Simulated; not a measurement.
zinc blende AgI, (110) cell, strained to HgSe (AgI held in this type, which need not be the stable form; held in plane at the lattice of HgSe): strain -5.52 and -5.59 % in plane, +6.51 % along the normal after relaxing.

```
CELL_PARAMETERS angstrom
      4.42790     0.00000     0.00000
      0.00000     6.25722     0.00000
      0.00000     0.00000     4.99144
ATOMIC_POSITIONS crystal
  Ag 0.00000 0.98250 0.00000
  I  0.50000 0.26750 0.00000
  Ag 0.50000 0.48250 0.50000
  I  0.00000 0.76750 0.50000
```

Methods: PBE (plane waves to 420 eV, PAW); HSE06 (plane waves to 420 eV, PAW); HSE06 with spin-orbit coupling (plane waves to 420 eV, PAW). Geometries and values that name no level are of the first. Values not marked SOC have no spin–orbit coupling; PBE gaps are too small against experiment. Its k-point mesh 7×5×7, Fermi–Dirac width 0.01 eV. HSE06 ran on meshes of its own (5×3×4, 4×3×4); its edges and gaps are taken over the mesh and over extra points off it, mostly where PBE has its edges.

All levels ran on one geometry.

```
level       mesh  gap (eV)  valence edge over the mean potential (eV)  conduction edge (eV)
---------  -----  --------  -----------------------------------------  --------------------
PBE        7×5×7      1.28                                       0.11                  1.39
HSE06      5×3×4      2.41                                      -0.62                  1.80
HSE06+SOC  4×3×4      2.14                                      -0.34                  1.80
```
